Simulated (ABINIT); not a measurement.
Input and output of a self-consistent single point for BeO (P6_3mc, 8 atoms in the cell) (ABINIT).

Level of theory: PBE, norm-conserving pseudopotentials (PseudoDojo nc-sr-05 PBE standard) (plane waves; ABINIT).

The change in words: lattice scaled by 0.98. Reference geometry:
```
CELL_PARAMETERS angstrom
      2.71731     0.00000     0.00000
     -1.35866     2.35326     0.00000
      0.00000     0.00000     8.89578
ATOMIC_POSITIONS crystal
  Be 0.00000 0.00000 0.00000
  Be 0.00000 0.00000 0.50000
  Be 0.66667 0.33333 0.75018
  Be 0.33333 0.66667 0.25018
  O  0.00000 0.00000 0.81216
  O  0.00000 0.00000 0.31216
  O  0.66667 0.33333 0.56329
  O  0.33333 0.66667 0.06329
```

Reference input (self-consistent single point, DFT, PBE, plane waves, norm-conserving pseudopotentials (PseudoDojo nc-sr-05 PBE standard)): pseudos = [Be.upf, O.upf]; ecut = 44 Ha; occopt = 7; tsmear = 0.2 eV; ngkpt = 14 14 4; nshiftk = 1; shiftk = 0 0 0; potentials = PseudoDojo nc-sr-05 PBE standard; nband = 27; kptopt = 1; nstep = 60; tolvrs = 1e-10. This run's input differs from it in these lines:

```diff
@@ -5,5 +5,5 @@
 rprim
-         5.1349742881    0.0000003094    0.0000000000
-        -2.5674874120    4.4470180266    0.0000000000
-         0.0000000000    0.0000000000   16.8105897546
+         5.0322752502    0.0000003052    0.0000000000
+        -2.5161378894    4.3580780529    0.0000000000
+         0.0000000000    0.0000000000   16.4743772415
 natom 8
```

Output (repeated stretches shortened):

```
--- !BeginCycle
solver: {iscf: 7, nstep: 60, nline: 4, wfoptalg: 0, }
tolerances: {tolvrs: 1.00E-10, }
...

     iter   Etot(hartree)      deltaE(h)  residm     vres2
 ETOT  1  -122.13105284882    -1.221E+02 1.175E-01 7.504E+02
 ETOT  2  -122.22796532409    -9.691E-02 1.001E-02 7.059E+02
 ETOT  3  -122.45488697057    -2.269E-01 1.179E-02 7.809E-01
 ETOT  4  -122.45534162308    -4.547E-04 2.766E-03 1.067E-02
 ETOT  5  -122.45534211305    -4.900E-07 9.898E-04 1.698E-03
   [... 2 lines left out ...]
 ETOT  8  -122.45534235836    -5.532E-10 8.568E-04 4.850E-08
 ETOT  9  -122.45534235836    -7.645E-12 1.765E-03 1.940E-09
 ETOT 10  -122.45534235836    -6.537E-13 8.693E-04 1.652E-10
 ETOT 11  -122.45534235836     2.615E-12 1.030E-03 1.631E-11
 At SCF step   11       vres2   =  1.63E-11 < tolvrs=  1.00E-10 =>converged.

 Cartesian components of stress tensor (hartree/bohr^3)
  sigma(1 1)= -3.64189589E-04  sigma(3 2)=  0.00000000E+00
  sigma(2 2)= -3.64189589E-04  sigma(3 1)=  0.00000000E+00
  sigma(3 3)= -3.05453663E-04  sigma(2 1)= -2.77124568E-14

 ----iterations are completed or convergence reached----

 reduced coordinates (array xred) for    8 atoms
       0.000000000000      0.000000000000      0.000000000000
       0.000000000000      0.000000000000      0.500000000000
       0.666666666667      0.333333333333      0.750180000000
       0.333333333333      0.666666666667      0.250180000000
       0.000000000000      0.000000000000      0.812160000000
       0.000000000000      0.000000000000      0.312160000000
   [... lines left out ...]
 Fermi (or HOMO) energy (hartree) =   0.23992   Average Vxc (hartree)=  -0.43160
 Fermi (or HOMO) energy (eV) =   6.52851   Average Vxc (eV)= -11.74454
   [... lines left out ...]
total_energy        : -1.22455342358362E+02
total_energy_eV     : -3.33217932662111E+03
band_energy         : -3.01723122497565E+01
...

-Cartesian components of stress tensor (GPa)         [Pressure=  1.0139E+01 GPa]
- sigma(1 1)= -1.07148258E+01  sigma(3 2)=  0.00000000E+00
- sigma(2 2)= -1.07148258E+01  sigma(3 1)=  0.00000000E+00
- sigma(3 3)= -8.98675553E+00  sigma(2 1)= -8.15328490E-10

 Calculation completed.
```

The run converged in 11 iterations. Against the reference run the free energy goes up by 8.1 meV/atom, the pressure goes from -3.34 to 10.14 GPa, the largest force goes from 0.217 to 0.238 eV/Å and the gap on the mesh goes from 7.312 to 7.905 eV.

The starting cell was generated: these elements placed on a structure prototype, without a prior relaxation; it need not be a known phase or ordering of this composition. Its lattice was rescaled by a random factor within 2.5 % of one. For this run, on top of that: lattice scaled by 0.98. With a pressure of about 10 GPa the cell is away from its equilibrium volume at this level.

Cost on one core of a shared machine: roughly 3 min.
